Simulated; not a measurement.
A one-dimensional Cd body, 2 atoms a period, stretched and compressed along its axis from its relaxed period of 3.202 Å, atoms relaxed at each length.

```yaml
crystal:
  lattice:
    - [13.00000, 0.00000, 0.00000]
    - [0.00000, 11.00000, 0.00000]
    - [0.00000, 0.00000, 3.20187]
  atoms:
    - { symbol: Cd, position: [0.38790, 0.50000, 0.00000] }
    - { symbol: Cd, position: [0.61210, 0.50000, 0.50000] }
```

Calculation: PBE (plane waves to 420 eV, PAW). Mesh 1×1×72. No spin polarisation. One-dimensional cell, images about 11 Å apart. A hypothetical model. Symmetry and one short period hold its shape; lower forms weren't sought. Pairing along the axis, which can open a gap, is among the distortions not tried. Buckling under compression is shut out by symmetry and the short period. Energies are free energies at a Fermi–Dirac width of 0.02 eV, from the unstrained cell.

```
strain (%)  energy (meV a period)  axial force (nN)  PBE gap (eV)
----------  ---------------------  ----------------  ------------
-3.0                           +3             -0.07          0.10
-1.5                            …                 …             …
0.0                             0             +0.01          0.46
+1.5                           +1             +0.05          0.62
+3.0                            …                 …             …
```

Q: Complete the blanks.

A: 
- -1.5, energy (meV a period): +1
- -1.5, axial force (nN): -0.05
- -1.5, PBE gap (eV): 0.28
- +3.0, energy (meV a period): +3
- +3.0, axial force (nN): +0.09
- +3.0, PBE gap (eV): 0.78
